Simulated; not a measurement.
C54 TiSi2 (1 0 0) on silicon (0 0 1), Ga on 2 of 5 substrate sites at each interface (film strained to the substrate, faces as cut)

A periodic stack without vacuum, C54 TiSi2 (1 0 0) on silicon (0 0 1), Ga on 2 of 5 substrate sites at each interface (film strained to the substrate, faces as cut): substrate slab Si56Ga4, film Si32Ti16, surface cells [[-3, -1], [-1, -2]] and [[-2, -1], [0, -1]], film strained by +1.0 and +4.6 %, faces Si/Si and SiTi/SiTi as cut (like faces can put a slab off its formula).

The start was prepared with a machine-learned potential, and the result is one local minimum, with the in-plane cell held and forces under 0.04 eV/Å; the film can end far from its bulk form.

All values below come from PBE (plane waves to 420 eV, PAW). Scalar-relativistic, without spin–orbit coupling; the runs are not spin-polarised; PBE gaps are too small against experiment. Its k-point mesh 3×3×1, Fermi–Dirac width 0.05 eV.

| Quantity | Value |
|---|---|
| interface area | 74.8 Å² |
| period | 26.04 Å |
| gaps between the outermost planes at the two interfaces | 1.04 and 1.27 Å |
| Si–Ti contacts across the interfaces within 1.22 times the sum of covalent radii | 13, mean 2.71 Å |
| Si–Si contacts across the interfaces within 1.22 times the sum of covalent radii | 9, mean 2.54 Å |
| Ga–Si contacts across the interfaces within 1.22 times the sum of covalent radii | 8, mean 2.60 Å |
| Ga–Ti contacts across the interfaces within 1.22 times the sum of covalent radii | 4, mean 2.95 Å |
| hole barrier (PBE) | 0.24 eV |
| electron barrier (PBE) | 0.36 eV |

```
CELL_PARAMETERS angstrom
      8.64879    -0.00053     0.04764
     -0.00009     8.64771     0.14463
     -0.44445    -2.88899    25.99169
ATOMIC_POSITIONS crystal
  Si 0.84938 0.67538 0.07606
  Si 0.44911 0.86392 0.07307
  Si 0.64638 0.27478 0.07694
  Si 0.25619 0.47191 0.07053
  Si 0.03194 0.08846 0.07246
  Ga 0.63134 0.71328 0.01887
  Ga 0.20264 0.88996 0.02855
  Si 0.44453 0.30436 0.01843
  Si 0.06956 0.62742 0.02610
  Si 0.85258 0.21472 0.02049
  Si 0.95256 0.40341 0.17907
  Si 0.55065 0.60462 0.18120
  Si 0.74571 0.00341 0.18066
  Si 0.34977 0.20359 0.17775
  Si 0.14739 0.80538 0.17695
  Si 0.74824 0.49117 0.12876
  Si 0.35131 0.68395 0.12714
  Si 0.54710 0.08269 0.12612
  Si 0.15055 0.29256 0.12468
  Si 0.94103 0.89856 0.12623
  Si 0.85349 0.73409 0.28480
  Si 0.45036 0.93584 0.28406
  Si 0.65447 0.33328 0.28445
  Si 0.25335 0.53351 0.28313
  Si 0.05253 0.13320 0.28409
  Si 0.65017 0.81930 0.23339
  Si 0.24993 0.01929 0.23052
  Si 0.45236 0.41557 0.23168
  Si 0.05077 0.62181 0.23097
  Si 0.85162 0.21922 0.23160
  Si 0.95681 0.46485 0.38978
  Si 0.55723 0.66658 0.38838
  Si 0.75579 0.06443 0.39043
  Si 0.35753 0.26392 0.38824
  Si 0.15561 0.86005 0.38856
  Si 0.75525 0.54825 0.33689
  Si 0.35405 0.74847 0.33580
  Si 0.55578 0.14805 0.33671
  Si 0.15411 0.34999 0.33629
  Si 0.95401 0.94960 0.33728
  Si 0.85880 0.79491 0.49896
  Si 0.45670 0.98491 0.49375
  Si 0.65664 0.40365 0.49279
  Si 0.25737 0.58915 0.49352
  Si 0.06522 0.18603 0.49154
  Si 0.66067 0.87676 0.44309
  Si 0.26120 0.07377 0.43922
  Si 0.45586 0.48238 0.43978
  Si 0.05531 0.68093 0.44321
  Si 0.85840 0.28086 0.44245
  Ga 0.94558 0.44359 0.59750
  Ga 0.60190 0.85068 0.59807
  Si 0.77844 0.19895 0.58910
  Si 0.38044 0.34527 0.59752
  Si 0.16227 0.89984 0.60332
  Si 0.75267 0.61251 0.55187
  Si 0.35540 0.79956 0.54825
  Si 0.55251 0.21332 0.54056
  Si 0.17136 0.39447 0.54395
  Si 0.96686 0.01538 0.54925
  Si 0.90667 0.88432 0.69317
  Si 0.43260 0.39212 0.69642
  Si 0.08125 0.38261 0.69525
  Si 0.54529 0.86051 0.69896
  Si 0.84451 0.14643 0.74365
  Si 0.33153 0.64874 0.73920
  Si 0.14657 0.14919 0.74306
  Si 0.65653 0.63561 0.74075
  Si 0.90872 0.40734 0.78452
  Si 0.39749 0.90879 0.78727
  Si 0.08594 0.91054 0.78664
  Si 0.58793 0.40547 0.78640
  Si 0.78910 0.63951 0.65158
  Si 0.29956 0.14620 0.65206
  Si 0.17585 0.62033 0.65153
  Si 0.69051 0.07308 0.66154
  Si 0.90303 0.92484 0.87476
  Si 0.40547 0.43554 0.87527
  Si 0.09577 0.43619 0.87524
  Si 0.58762 0.93457 0.87678
  Si 0.80445 0.18061 0.91965
  Si 0.33465 0.69408 0.92118
  Si 0.16649 0.20551 0.92302
  Si 0.68983 0.70530 0.92073
  Si 0.94980 0.41075 0.96439
  Si 0.43498 0.94258 0.96422
  Si 0.04404 0.98766 0.95852
  Si 0.56821 0.47670 0.96160
  Si 0.84155 0.66638 0.83055
  Si 0.33707 0.17370 0.83173
  Si 0.15502 0.67286 0.83201
  Si 0.65251 0.16967 0.83035
  Ti 0.23159 0.89114 0.69738
  Ti 0.75248 0.37479 0.69051
  Ti 0.99672 0.64753 0.73887
  Ti 0.48999 0.14290 0.73728
  Ti 0.24778 0.41068 0.78436
  Ti 0.74228 0.90365 0.78465
  Ti 0.99454 0.12291 0.65151
  Ti 0.48211 0.61264 0.64342
  Ti 0.24638 0.93695 0.87878
  Ti 0.75624 0.43189 0.88045
  Ti 0.00894 0.69374 0.92552
  Ti 0.48901 0.19785 0.92319
  Ti 0.25404 0.46161 0.96650
  Ti 0.74402 0.96343 0.96980
  Ti 0.99478 0.17252 0.83388
  Ti 0.50008 0.67105 0.83168
```
